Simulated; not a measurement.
Abridged output:

```
Relaxation: its limit of steps is 50 (relax.max_steps)
Pseudopotential: Ga, paw, valence charge 13
Pseudopotential: N, paw, valence charge 5
Crystal: 2 atoms, lattice volume = 24.114 Å³
Basis set: ecut = 420 eV, 475 PW (Γ), exchange–correlation on 48×48×48 points (8 copies of the dense FFT grid, shifted against one another)
Bands: 13, of which v1, the nominal top of the filled ones, is band 9 counted from 1 (8 counted from 0)
Symmetry: 8 space group operations
k-points: 163 of 1728 (time reversal used)
Functional: x = pbe(κ = 0.804, μ = 0.2195149727645171), c = pbe(β = 0.06672455060314922)
SCF iter   1: F=—  HF=-4167.896298 eV  |F-HF|=—  |Δ(HF+E_count)|=         —  Δρ=7.44e-4  dr2=8.28e-5  ethr=1.77e-3  ⟨swp⟩=5.1  Hψ=11131  notcnv=0
SCF iter   2: F=—  HF=-4167.896546 eV  |F-HF|=—  |Δ(HF+E_count)|=   2.48e-4  Δρ=3.91e-4  dr2=1.95e-5  ethr=4.60e-7  ⟨swp⟩=2.3  Hψ=4947  notcnv=0
SCF 1 converged in 7 iterations: F = -4167.896592 eV  dr2 = 1.27e-10
relax step   1: F+E_penalty+E_count = -4167.89659178 eV  Δ(F+E_penalty+E_count) = +0.000e0 eV  max|allowed force component| = 2.082e-16 eV/Å  Δτ_max = 0.0000 Å  (7 SCF iters, accepted)
SCF converged after 7 iterations
Free energy (F): -4167.896592 eV
Internal energy: -4167.896592 eV  (E = F + TS)
E sigma→0 (E₀):  -4167.896592 eV
Fermi energy:    9.634371 eV
--- Forces (eV/Å), atoms counted from 1 ---
  atom   1  Ga    -0.00000000     0.00000000    -0.00000000
  atom   2  N      0.00000000    -0.00000000     0.00000000
--- Stress (GPa, compression-positive) ---
       -2.976018       0.000000       0.000000
       -0.000000      -2.976018      -0.000000
        0.000000      -0.000000      -6.197582
  P = ⅓ Tr σ = -4.0499 GPa (-40.499 kbar)
--- Relaxed structure (1 steps of the walk, 1 accepted, 0 SCFs on fresh bases) ---
  atoms:
    - { symbol: Ga, position: [0.0, 0.0, 0.0] }
    - { symbol: N, position: [0.25000000000000006, 0.25000000000000006, 0.24999999999999994] }
```

Q: What was computed, and what are the main results?

A: GaN, 2 atoms in the cell, with PBE (PAW; 420 eV plane waves; no spin-orbit coupling). The last SCF converged to F = -4167.896592 eV, or -2083.9483 eV per atom, at a pressure of -4.05 GPa. The total energy compares only with runs of the same code, potentials and settings.

The cells carry an imposed strain or load. Stability against distortions was not tested. The cell was made from GaN in the zinc blende structure (space group F-43m, No. 216) by this change: uniaxial strain ε_zz = +2.50 %. This is not the structure that GaN has at room temperature and ambient pressure.

Keys are those of the program.
